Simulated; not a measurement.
**A computed series for ZnTe: response to strain**

Consider ZnTe in the zinc blende structure (space group F-43m, No. 216; a = 6.179 Å). Axes: x, y, z lie along the cube axes.

Strains are applied to the cell and any free atomic positions relax; under biaxial strain the out-of-plane vector relaxes too.

Levels (PAW): PBE (420 eV, scalar-relativistic without spin-orbit coupling); r2SCAN (500 eV, scalar-relativistic without spin-orbit coupling).

The base cell above is that of PBE; each level relaxes its own structures.

| case | shift of the gap caused by the change, PBE | shift of the gap caused by the change, r2SCAN |
|---|---|---|
| biaxial strain −0.34 %, plane normal [001], relaxed out of plane | +0.01 eV | +0.01 eV |
| biaxial strain −1.76 %, plane normal [110], relaxed out of plane | +0.02 eV | +0.01 eV |
| biaxial strain −0.67 %, plane normal [111], relaxed out of plane | +0.02 eV | … |
| biaxial strain +1.35 %, plane normal [111], relaxed out of plane | -0.16 eV | … |
| isotropic strain −2.09 % | +0.30 eV | +0.33 eV |
| isotropic strain −1.97 % | +0.28 eV | … |
| uniaxial strain ε_yy = −5.43 % | +0.12 eV | … |
| uniaxial strain ε_yy = −5.35 % | +0.12 eV | +0.14 eV |
| uniaxial strain ε_yy = +1.59 % | -0.09 eV | -0.10 eV |
| uniaxial strain ε_zz = +4.85 % | -0.28 eV | … |
| strain tensor (xx, yy, zz, yz, xz, xy) = (−0.75, +0.06, −1.80, −1.10, +1.27, −0.49) % | -0.01 eV | … |
| tensor shear ε_yz = +1.95 % | -0.13 eV | -0.15 eV |

**Question.** Some entries are withheld; estimate them.

**Answer.** 
- biaxial strain −0.67 %, plane normal [111], relaxed out of plane, shift of the gap caused by the change, r2SCAN: +0.02 eV
- biaxial strain +1.35 %, plane normal [111], relaxed out of plane, shift of the gap caused by the change, r2SCAN: -0.18 eV
- isotropic strain −1.97 %, shift of the gap caused by the change, r2SCAN: +0.31 eV
- uniaxial strain ε_yy = −5.43 %, shift of the gap caused by the change, r2SCAN: +0.14 eV
- uniaxial strain ε_zz = +4.85 %, shift of the gap caused by the change, r2SCAN: -0.31 eV
- strain tensor (xx, yy, zz, yz, xz, xy) = (−0.75, +0.06, −1.80, −1.10, +1.27, −0.49) %, shift of the gap caused by the change, r2SCAN: -0.02 eV

The two levels differ by at most about 0.03 eV. Near ties aside, they put the cases in the same order.

Spin-orbit coupling, missing from the scalar runs, can matter with Te. No phonon test of stability was made.
